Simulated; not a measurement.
## Na2CO3, pressure series

The reference is Na2CO3 (space group P6_3/mmc, No. 194; a = 5.2755 Å, c = 6.3551 Å; a cell from a computed database, its experimental status unchecked).

Cell and atoms are relaxed at each pressure.

Calculations: PBE, scalar-relativistic without spin-orbit coupling.

Candidates:
(a) pressure 7 GPa
(b) pressure −1 GPa
(c) pressure 50 GPa

Base values:

Band gap: 3.18 eV

Q: Order them by band gap, highest first.

A: (c) pressure 50 GPa (4.73 eV), (a) pressure 7 GPa (3.69 eV), (b) pressure −1 GPa (3.08 eV)

From pressure 50 GPa on, the axis ratios lie over 15 % from the base's, so the cell there is far from its starting form. Load acts through the strain it causes; cell and atoms are relaxed under it. Whether these cells are dynamically stable was not tested. Competing high-pressure phases were not computed.
